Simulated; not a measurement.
Consider interstitial H in silicon strained by -1.5 % along x and y, z held, charge state +1. Calculation: PBE, PAW (plane waves to 420 eV).

Cell of 64 host sites held at the strained lattice (strain from the relaxed PBE one, atoms relaxed); a 2×2×2 k-point mesh shifted by half a step; Fermi-Dirac width 0.01 eV, spin-restricted; finite-size errors left in. No zero-point or tunnelling terms. The charge state is imposed; whether it is stable for some Fermi level was not computed. Sites that were not tried may lie lower.

Barriers: single points on a 3×3×3 k-point mesh shifted by half a step at the bands' geometries.

The step: a concerted move, in which H travels most; the atom moves 1.74 Å along (-0.23, -0.22, -0.03) of the unit cell; the moving atom starts with neighbours 2 Si at 1.58 Å and ends with 2 Si at 1.59 Å.

Question: Give the migration barrier of this step at the level PBE, PAW.

Answer: 0.33 eV, the same both ways. At the saddle the moving atom has neighbours Si at 1.59, 2 Si at 1.96 Å. The saddle point's order was not checked, and it lies on a symmetry element of the cell, where a band can be held.
